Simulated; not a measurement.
KF, response to strain

Base system: KF in the rock salt structure (space group Fm-3m, No. 225; a = 5.307 Å). Axes: x, y, z lie along the cube axes.

Strains are applied to the cell and any free atomic positions relax; under biaxial strain the out-of-plane vector relaxes too.

Computed with PBEsol, PAW, 420 eV (no SOC).

Notes on the quantities. energy relative to the base: free energy F.

```csv
variant,band gap,volume per atom,energy relative to the base
base,6.15 eV,18.68 Å³,0 meV/atom
"biaxial strain −2.08 %, plane normal [111], relaxed out of plane",6.25 eV,18.25 Å³,+2.8 meV/atom
"biaxial strain −0.83 %, plane normal [111], relaxed out of plane",6.19 eV,18.51 Å³,+0.4 meV/atom
"biaxial strain −0.42 %, plane normal [111], relaxed out of plane",6.17 eV,18.59 Å³,+0.1 meV/atom
"biaxial strain +0.42 %, plane normal [111], relaxed out of plane",6.12 eV,18.76 Å³,+0.1 meV/atom
"biaxial strain +0.83 %, plane normal [111], relaxed out of plane",6.10 eV,___,+0.4 meV/atom
"biaxial strain +1.25 %, plane normal [111], relaxed out of plane",6.07 eV,18.92 Å³,+1.0 meV/atom
"biaxial strain +1.67 %, plane normal [111], relaxed out of plane",6.04 eV,19.00 Å³,+1.7 meV/atom
"biaxial strain +2.08 %, plane normal [111], relaxed out of plane",6.01 eV,19.08 Å³,+2.6 meV/atom
"biaxial strain +2.50 %, plane normal [111], relaxed out of plane",5.98 eV,___,+3.7 meV/atom
```

Q: Fill in the withheld entries from the trend.

A: 
- biaxial strain +0.83 %, plane normal [111], relaxed out of plane, volume per atom: 18.84 Å³
- biaxial strain +2.50 %, plane normal [111], relaxed out of plane, volume per atom: 19.16 Å³

Stability against distortions was not tested.
